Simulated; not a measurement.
Start from FeNi3 in the Cu3Au type structure (space group Pm-3m, No. 221; ferromagnetic; relaxed with 0.1 eV smearing).

```
FeNi3
1.0
    3.54492     0.00000     0.00000
    0.00000     3.54492     0.00000
    0.00000     0.00000     3.54492
Ni Fe
3 1
Cartesian
  0.00000   1.77246   1.77246
  1.77246   1.77246   0.00000
  1.77246   0.00000   1.77246
  0.00000   0.00000   0.00000
```

Cartesian axes are those of the cell as printed.

Calculations: PBE, PAW, 420 eV (no spin-orbit coupling).

Strains are applied to the cell and any free atomic positions relax.

One change was made to it. Results:

The pressure goes from zero to 26.6 GPa; the energy goes up by 84 meV/atom; the largest site moment shrinks by 0.15 μB, from 2.90 μB to 2.75 μB; the magnetic state stays ferromagnetic.

Q: Name the change that was made.
A) uniaxial strain ε_zz = +1.80 %
B) strain tensor (xx, yy, zz, yz, xz, xy) = (+0.42, +1.01, +0.14, −0.40, +0.42, +0.51) %
C) isotropic strain −3.48 %
D) uniaxial strain ε_xx = −1.87 %

A: C, isotropic strain −3.48 %. For comparison, the energy relative to the base in the other runs: uniaxial strain ε_xx = −1.87 % gives +3.4 meV/atom; strain tensor (xx, yy, zz, yz, xz, xy) = (+0.42, +1.01, +0.14, −0.40, +0.42, +0.51) % gives +2.8 meV/atom; uniaxial strain ε_zz = +1.80 % gives +3.0 meV/atom.

The magnetic state is the one reached from the starting moments; the real material's order can differ, and small cells can't hold many antiferromagnetic ones. Whether these cells are dynamically stable was not tested.
